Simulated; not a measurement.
# C axis length of SiNi2 (P6₃/mmc, No. 194, 6 atoms in the cell; start mp-507; another space group than a measured phase of this formula) at several levels of theory

No measured value is used here.

### Question
Put these levels in order of the c axis length that they give for SiNi2 (P6₃/mmc, No. 194, 6 atoms in the cell; start mp-507; another space group than a measured phase of this formula), smallest first: LDA, PBE, PBEsol.

### Answer
LDA (4.872 Å), PBEsol (4.917 Å), PBE (4.991 Å)

The crystal itself was run without spin with PBEsol, PBE, LDA; a magnetic state was not tried in these runs. PBEsol, PBE, LDA: the relaxation could not lower the start's symmetry, so the cell can be a saddle point above a distorted one. The program's density-functional and Hartree–Fock values are scalar-relativistic unless marked +SOC, with PAW data made under PBE.

A start named mp-… is a Materials Project structure, which need not be a measured phase.
